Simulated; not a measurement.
Consider a (111) superlattice of 4 double layers of GaSb and 5 of InAs (both in the zinc blende type), in-plane lattice that of InP; the cell holds Ga4Sb4In5As5.

Computed with PBE (plane waves to 420 eV, PAW). Scalar-relativistic, without spin–orbit coupling; with elements this heavy it can move edges by tenths of an eV. PBE leaves both bulk GaSb and bulk InAs without a gap on this lattice, so the superlattice's PBE gap is no guide to a measured one. Its k-point mesh 9×9×1, Fermi–Dirac width 0.01 eV.

Predict its period and gap.


- period = 32.95 Å
- in-plane lattice vector = 4.214 Å
- strain of bulk GaSb held on this lattice, in plane and along the normal = -4.09 %, then +1.91 %
- strain of bulk InAs held on this lattice, in plane and along the normal = -3.66 %, then +2.19 %
- PBE gap of the superlattice over the mesh and listed points off it = 0.14 eV
- slope of the mean potential energy in GaSb (along the normal, in the direction from cation to anion of the bonds parallel to it) = -1.0 MV/cm × e
- slope of the mean potential energy in InAs (same direction) = +1.0 MV/cm × e
